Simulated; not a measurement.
```yaml
crystal:
  lattice:
    - [4.00514, 0.00000, 0.00000]
    - [0.00000, 5.66318, 0.00000]
    - [0.00000, 0.00000, 34.58394]
  atoms:
    - { symbol: Al, position: [0.00000, 0.01799, 0.00328] }
    - { symbol: P, position: [0.50000, 0.25354, 0.99767] }
    - { symbol: Al, position: [0.50000, 0.50357, 0.05397] }
    - { symbol: P, position: [0.00000, 0.74776, 0.05602] }
    - { symbol: Al, position: [0.00000, 0.00437, 0.11111] }
    - { symbol: P, position: [0.50000, 0.24958, 0.11001] }
    - { symbol: Al, position: [0.50000, 0.50398, 0.16573] }
    - { symbol: P, position: [0.00000, 0.74859, 0.16630] }
    - { symbol: Al, position: [0.00000, 0.00410, 0.22162] }
    - { symbol: P, position: [0.50000, 0.24893, 0.22131] }
    - { symbol: Al, position: [0.50000, 0.50406, 0.27684] }
    - { symbol: P, position: [0.00000, 0.74876, 0.27701] }
    - { symbol: Al, position: [0.00000, 0.00405, 0.33242] }
    - { symbol: P, position: [0.50000, 0.24884, 0.33233] }
    - { symbol: Al, position: [0.50000, 0.50404, 0.38781] }
    - { symbol: P, position: [0.00000, 0.74878, 0.38785] }
    - { symbol: Al, position: [0.00000, 0.00405, 0.44328] }
    - { symbol: P, position: [0.50000, 0.24882, 0.44328] }
    - { symbol: Al, position: [0.50000, 0.50404, 0.49876] }
    - { symbol: P, position: [0.00000, 0.74878, 0.49872] }
    - { symbol: Al, position: [0.00000, 0.00405, 0.55415] }
    - { symbol: P, position: [0.50000, 0.24884, 0.55424] }
    - { symbol: Al, position: [0.50000, 0.50406, 0.60973] }
    - { symbol: P, position: [0.00000, 0.74876, 0.60956] }
    - { symbol: Al, position: [0.00000, 0.00410, 0.66495] }
    - { symbol: P, position: [0.50000, 0.24893, 0.66525] }
    - { symbol: Al, position: [0.50000, 0.50398, 0.72083] }
    - { symbol: P, position: [0.00000, 0.74859, 0.72026] }
    - { symbol: Al, position: [0.00000, 0.00437, 0.77546] }
    - { symbol: P, position: [0.50000, 0.24958, 0.77655] }
    - { symbol: Al, position: [0.50000, 0.50357, 0.83259] }
    - { symbol: P, position: [0.00000, 0.74776, 0.83055] }
    - { symbol: Al, position: [0.00000, 0.01799, 0.88329] }
    - { symbol: P, position: [0.50000, 0.25354, 0.88890] }
    - { symbol: Be, position: [0.50000, 0.44955, 0.94328] }
    - { symbol: Te, position: [0.00000, 0.71570, 0.94328] }
```

Method: PBE (plane waves to 420 eV, PAW). No spin–orbit coupling; with elements this heavy it can move edges by tenths of an eV. Its k-point mesh 6×4×1, Fermi–Dirac width 0.01 eV.

This cell holds two materials in layers. Name them, and give its gap.

A (110) superlattice of 17 layers of AlP and 1 of BeTe (both in the zinc blende type), in-plane lattice that of BeTe; the cell holds Al17P17Be1Te1.
strain of bulk AlP held on this lattice, in plane and along the normal: +2.83 %, then -1.51 %
PBE gap of the superlattice over the mesh and listed points off it: 1.44 eV
